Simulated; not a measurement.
Start from GaN in the wurtzite structure (space group P6_3mc, No. 186; a = 3.218 Å, c = 5.243 Å). Axes: x lies along a and z along c of the hexagonal cell.

Computed with PBE, without spin-orbit coupling.

Before the change:

| Property | Result |
|---|---|
| Electron mass | 0.14 mₑ along c, 0.16 mₑ across (at Γ) |
| Band gap | 1.71 eV |

Modification: the cell is stretched by 1.20 % along x with no lateral relaxation, atoms relaxed at fixed cell.

**Question.** How does this affect the energy relative to the base, electron mass and band gap?

**Answer.** The energy grows by 1.7 meV/atom; the electron mass changes from 0.14 mₑ along c, 0.16 mₑ across (at Γ) to 0.14 mₑ along z, 0.15 mₑ across (at Γ); the band gap decreases by 0.09 eV to 1.62 eV.

The cells carry an imposed strain or load. Effective masses come from finite differences of ±0.01 Å⁻¹. Stability against distortions was not tested.
